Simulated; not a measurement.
**Energy from pressure between two volumes: MoSi2 (I4mm, 3 atoms in the cell)**

```
CELL_PARAMETERS angstrom
     -1.59698     1.59698     3.90537
      1.59698    -1.59698     3.90537
      1.59698     1.59698    -3.90537
ATOMIC_POSITIONS crystal
  Si 0.67140 0.67140 0.00000
  Si 0.33500 0.33500 0.00000
  Mo 0.00000 0.00000 0.00000
```

Method: PBE (plane waves, PAW).

Settings: basis.ecutwfc = 1010 eV; kpoints.mp_grid.grid = 12 12 12; hamiltonian.xc = pbe; hamiltonian.pseudopotentials = {kind: paw} (the program's default PAW files); scf.occupations.method = gaussian; scf.occupations.width = 0.1 eV. This cutoff ends a ladder whose last two steps agree within 1 meV/atom.

The second cell is the first with its lattice scaled by 0.98, at the same fractional positions.

The starting cell has typed, rounded lattice constants, without a prior relaxation at this level. Its lattice was rescaled by up to half a per cent. One atom was moved a little off its site on purpose. Spin polarisation is off. The program's pressure includes its estimate of the finite-basis (Pulay) stress.

| cell | volume (Å³/atom) | pressure (GPa) | F less the first cell's (meV/atom) |
|---|---|---|---|
| first | 13.2800 | 4.55 | 0.00 |
| second | 12.4990 | 20.31 | ? |

**Question.** Estimate the energy of the second cell from the pressures, and the bulk modulus between the two volumes.

**Answer.** With P = −dF/dV, the trapezoid gives ΔF ≈ −(P₁ + P₂)/2 · ΔV = −(12.430 GPa) · (-0.7810 Å³) = 60.59 meV/atom (1 eV/Å³ = 160.22 GPa). The modulus at fixed fractional positions is B = −ΔP/Δln V = 260 GPa, a mean over the interval; zero pressure lies outside it, so this is not the modulus at equilibrium. P(V) is curved, so the trapezoid lies high by about |ΔV|³·B·(1 + B′)/(12·V̄²) = 1.94 meV/atom for an assumed B′ = 4, which leaves 58.65 meV/atom. The runs gave 58.59 meV/atom, a miss of 0.06 meV/atom. Cases were kept where this miss is small, so the page shows the method and is no test of it.

Left out of this page: 15 runs of the series outside the window shown, repeating another row's setting, or not comparable.

Keys are those of the program.
